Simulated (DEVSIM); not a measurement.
Structure: illuminated CdTe p-on-n cell, one wavelength, at 300 K.

Layer 1 from the left is CdTe, thickness (μm) 0.700, Na (cm⁻³) 1.7e18, τn (s) 3.6e-10, τp (s) 1.1e-10, absorption coefficient (cm⁻¹) 6100. Layer 2 from the left is CdTe, thickness (μm) 2.30, Nd (cm⁻³) 1.4e17, τn (s) 1.3e-9, τp (s) 1.3e-9, absorption coefficient (cm⁻¹) 6100.

Left contact: ohmic, minority electron recombination velocity 4e5 cm/s. Right contact: ohmic, minority hole recombination velocity 6e5 cm/s. Voltage is applied to the left contact. Recombination: SRH at mid-gap, radiative, Auger. Light enters at the left, 9.6e17 photons cm⁻² s⁻¹, one pass, no reflection. Mobility is μmin + (μ − μmin)/(1 + (N/Nref)^α).

This is a model device: material constants are rounded textbook-type values typed into the input, and sizes, dopings and lifetimes were drawn at random. Values at 300 K.

CdTe: gap (eV) 1.5, affinity (eV) 4.28, permittivity 10.2, Nc (cm⁻³) 8e17, Nv (cm⁻³) 1.8e19, μn (cm²/Vs) 1000, μp (cm²/Vs) 80, μn,min 100, μp,min 10, Nref,n 1e17, Nref,p 1e17, αn 0.6, αp 0.6, B (cm³/s) 1e-10, Cn (cm⁶/s) 1e-30, Cp (cm⁶/s) 1e-30.

Model (solved in DEVSIM): 1D drift-diffusion, Boltzmann statistics, complete ionisation; no tunnelling, impact ionisation, image-force lowering or self-heating.

Task: What does the simulation give for the dark forward voltage at 1 A/cm², the largest field in the device at zero bias?

Result: dark forward voltage at 1 A/cm² 1.142 V; largest field in the device at zero bias 250000 V/cm.
